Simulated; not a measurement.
Defect migration in TiSi2 (Cmcm): Si vacancy, neutral cell. The step: one Si atom jumps into the vacancy from a nearby Si site; the atom moves 2.29 Å along (-0.46, 0.00, -0.45) of the unit cell; the moving atom starts with neighbours Si at 2.51, Si at 2.53, Si at 2.58, Si at 2.99, Si at 3.02, Si at 3.17, Si at 3.20; 2 Ti at 2.65, 2 Ti at 2.74 Å and ends with Si at 2.51, Si at 2.53, Si at 2.58, Si at 2.99, Si at 3.02, Si at 3.17, Si at 3.20; 2 Ti at 2.65, 2 Ti at 2.74 Å. DFT values are from the program (plane-wave PAW, 420 eV unless said) in a cell of 72 host sites, spin-restricted, static, with no finite-size correction. Forms of the defect that were not tried may lie lower. The start lies 0.21 eV above the lowest site run (PBE). For the PBE band: the saddle point's order was not checked, and it lies on a symmetry element of the cell, where a band can be held.

```json
[
 {"Level": "CHGNet universal potential (has no charge state), its own band", "Forward barrier (eV)": "0.43", "Cost of the band or of the saddle's single point": "-"},
 {"Level": "PBE, a 2×1×2 k-point mesh shifted by half a step along a and c, band relaxed", "Forward barrier (eV)": "0.53", "Cost of the band or of the saddle's single point": "about 30 core-minutes (a rough figure)"},
 {"Level": "PBE, a 3×2×4 k-point mesh shifted by half a step, same geometries", "Forward barrier (eV)": "0.53", "Cost of the band or of the saddle's single point": "about 10 core-minutes (a rough figure)"},
 {"Level": "r2SCAN at 500 eV, a 2×1×2 k-point mesh shifted by half a step along a and c, same geometries", "Forward barrier (eV)": "?", "Cost of the band or of the saddle's single point": "very roughly 6 core-minutes"}
]
```

What belongs in the gaps?


- r2SCAN at 500 eV, a 2×1×2 k-point mesh shifted by half a step along a and c, same geometries, Forward barrier (eV): 0.64

The program is a code for electronic structure.
